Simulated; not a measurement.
An unnamed-code run: Sc2Si2O7; PBE in the unnamed code (plane waves to 420 eV, PAW, without spin-orbit coupling).

Input:

Unnamed-code input:
```yaml
crystal:
  lattice:
    - [3.2756225838, -4.2887800603, 0]
    - [3.2756225838, 4.2887800603, 0]
    - [-1.0585874283, 0, 4.6131292953]
  atoms:
    - { symbol: Sc, position: [0.3103021719, 0.6896978281, 0] }
    - { symbol: Sc, position: [0.6896978281, 0.3103021719, 0] }
    - { symbol: Si, position: [0.22380455, 0.22380455, 0.4065612523] }
    - { symbol: Si, position: [0.77619545, 0.77619545, 0.5934387477] }
    - { symbol: O, position: [0.9227972899, 0.6075532502, 0.7885492712] }
    - { symbol: O, position: [0.0772027101, 0.3924467498, 0.2114507288] }
    - { symbol: O, position: [0.3924467498, 0.0772027101, 0.2114507288] }
    - { symbol: O, position: [0.6075532502, 0.9227972899, 0.7885492712] }
    - { symbol: O, position: [0, 0, 0.5] }
    - { symbol: O, position: [0.6053013148, 0.6053013148, 0.2800491533] }
    - { symbol: O, position: [0.3946986852, 0.3946986852, 0.7199508467] }
basis: { ecutwfc: 420, ecutrho_ratio: 4, xc_grid: 2, fft_grid_basis: typed }
kpoints: { mp_grid: { grid: [5, 5, 6] } }
hamiltonian:
  xc: pbe
  dispersion: none
  pseudopotentials: { kind: paw }
scf: { occupations: { method: fermi_dirac, width: 0.05 }, convergence: { dr2_threshold: 0.0000000011 } }
output: { forces: true, stress: true }
checkpoint: { write: state.ck, write_every: 1000 }
```

Output:

```
WARN dft: RAYON_NUM_THREADS=1 ignored (pool sized by the plan → 1); use --threads N
Pseudopotentials: kind: paw
Pseudopotential: Sc, paw, valence charge 11
Pseudopotential: Si, paw, valence charge 4
Pseudopotential: O, paw, valence charge 6
Functional definition: PBE
Crystal: 11 atoms, lattice volume = 129.614 Å³
Basis set: ecut = 420 eV, 2505 PW (Γ), exchange–correlation on 80×80×64 points (8 copies of the dense FFT grid, shifted against one another)
Bands: 47, of which v1, the nominal top of the filled ones, is band 36 counted from 1 (35 counted from 0)
Symmetry: 4 space group operations
Space group: C2/m (ITA 12), of the structure as read, at distance tolerance 5.1e-5 Å
k-points: 48 of 150
Initial density: superposition of atomic densities (neutral atoms: chi_scale 0, normalization atom), corrected by the library's trained network
Initial wavefunctions: pseudopotential atomic-orbital guess
Eigensolver: davidson
Functional: x = pbe(κ = 0.804, μ = 0.2195149727645171), c = pbe(β = 0.06672455060314922)
SCF iter   1: F=—  HF=-9532.690897 eV  |F-HF|=—  |Δ(HF+E_count)|=         —  Δρ=1.48e-3  dr2=9.21e-4  ethr=1.77e-3  ⟨swp⟩=6.9  Hψ=9758  notcnv=0  defer=2
all-band conjugate gradients solve this SCF's bands
preconditioner: auto → Resta (q_TF=auto, 2.474 Å⁻¹)
SCF iter   2: F=—  HF=-9532.691951 eV  |F-HF|=—  |Δ(HF+E_count)|=   1.05e-3  Δρ=8.59e-4  dr2=4.97e-4  ethr=1.28e-6  ⟨swp⟩=2.0  Hψ=4395  notcnv=0  defer=16
SCF iter   3: F=—  HF=-9532.692429 eV  |F-HF|=—  |Δ(HF+E_count)|=   4.79e-4  Δρ=3.78e-4  dr2=8.43e-5  ethr=6.91e-7  ⟨swp⟩=2.0  Hψ=3220  notcnv=0  defer=16
SCF iter   4: F=—  HF=-9532.692474 eV  |F-HF|=—  |Δ(HF+E_count)|=   4.45e-5  Δρ=1.12e-4  dr2=1.60e-5  ethr=1.17e-7  ⟨swp⟩=2.0  Hψ=3382  notcnv=0  defer=16
SCF iter   5: F=—  HF=-9532.692470 eV  |F-HF|=—  |Δ(HF+E_count)|=   3.85e-6  Δρ=4.54e-5  dr2=4.05e-6  ethr=2.22e-8  ⟨swp⟩=2.0  Hψ=3060  notcnv=0  defer=16
SCF iter   6: F=—  HF=-9532.692469 eV  |F-HF|=—  |Δ(HF+E_count)|=   1.08e-6  Δρ=2.05e-5  dr2=4.73e-7  ethr=5.63e-9  ⟨swp⟩=2.0  Hψ=2993  notcnv=0  defer=16
SCF iter   7: F=—  HF=-9532.692469 eV  |F-HF|=—  |Δ(HF+E_count)|=   7.33e-8  Δρ=7.95e-6  dr2=7.73e-8  ethr=6.58e-10  ⟨swp⟩=2.0  Hψ=3360  notcnv=0  defer=16
SCF iter   8: F=—  HF=-9532.692469 eV  |F-HF|=—  |Δ(HF+E_count)|=   3.38e-8  Δρ=2.32e-6  dr2=7.78e-9  ethr=1.07e-10  ⟨swp⟩=2.0  Hψ=2986  notcnv=0  defer=16
SCF iter   9: F=—  HF=-9532.692469 eV  |F-HF|=—  |Δ(HF+E_count)|=   6.33e-9  Δρ=1.26e-6  dr2=2.25e-9  ethr=1.08e-11  ⟨swp⟩=2.0  Hψ=3360  notcnv=0  defer=16
SCF iter  10: F=-9532.692469 eV  HF=-9532.692469 eV  |F-HF|=4.00e-11  |Δ(HF+E_count)|=  1.53e-10  Δρ=2.75e-7  dr2=7.88e-11  ethr=1.53e-12  ⟨swp⟩=4.0  Hψ=7228  notcnv=0
SCF 1 converged in 10 iterations: F = -9532.692469 eV  dr2 = 7.88e-11
SCF converged after 10 iterations
Free energy (F): -9532.692469 eV
Harris-Foulkes:  -9532.692469 eV  (|F-HF|=4.00e-11)
Internal energy: -9532.692469 eV  (E = F + TS)
E sigma→0 (E₀):  -9532.692469 eV
Fermi energy:    8.141733 eV
--- Per-component energies (eV) ---
  E_band       = -427.697410
  E_kinetic    = 1856.247330
  E_local      = -4561.903762  (includes V_loc(G=0)·N_el)
  E_nonlocal   = 538.684627
  E_hartree    = 1623.575954
  E_xc         = -843.807637
  E_vxc        = -1021.944997  (∫ρ·V_xc dr)
  E_paw        = -4043.452229  (= ΣΔE_a)
  E_vpaw       = -485.950142  (= ΣTr[D̂ρ^β])
  E_aug_tail   = 0.017641  (compensation charges beyond the density's cutoff)
  E_ewald      = -4102.054391
  E_smearing   = -0.000000  (= −TS)
  E_closure    = 0.000000  (closes the sum)
  Σ components = -9532.692469   (vs F -9532.692469, Δ=0.00e0)
  [band-id]    e_kinetic+e_local+e_nonlocal+2·e_hartree+e_vxc+e_vpaw+e_augmentation_tail = -427.697397   (vs E_band -427.697410, Δ=1.25e-5)
--- Forces (eV/Å), atoms counted from 1 ---
  atom   1  Sc     0.00000000    -0.00091389     0.00000000
  atom   2  Sc    -0.00000000     0.00091389    -0.00000000
  atom   3  Si    -0.00085158     0.00000000     0.00017279
  atom   4  Si     0.00085158    -0.00000000    -0.00017279
  atom   5  O     -0.00010364    -0.00010717     0.00030242
  atom   6  O      0.00010364     0.00010717    -0.00030242
  atom   7  O      0.00010364    -0.00010717    -0.00030242
  atom   8  O     -0.00010364     0.00010717     0.00030242
  atom   9  O      0.00000000     0.00000000     0.00000000
  atom  10  O      0.00019754     0.00000000    -0.00077218
  atom  11  O     -0.00019754    -0.00000000     0.00077218
  max |Σ_I F_I| component: 2.71e-20 eV/Å
--- Stress (GPa, compression-positive) ---
        0.002918      -0.000000      -0.002334
       -0.000000      -0.000749      -0.000000
       -0.002340      -0.000000       0.002540
  P = ⅓ Tr σ = 0.0016 GPa (0.016 kbar)
  The stress holds the Pulay correction. Without it, at fixed plane waves, as pw.x and ABINIT print it: P = -0.6286 GPa
  The stress includes an estimate of the error left by incomplete SCF convergence (largest component 0.0000 GPa).
--- Band table ---
  band table: none
```

No phonon test of stability was made. The final runs are not spin-polarised. The cell is Sc2Si2O7 (space group C2/m, No. 12).
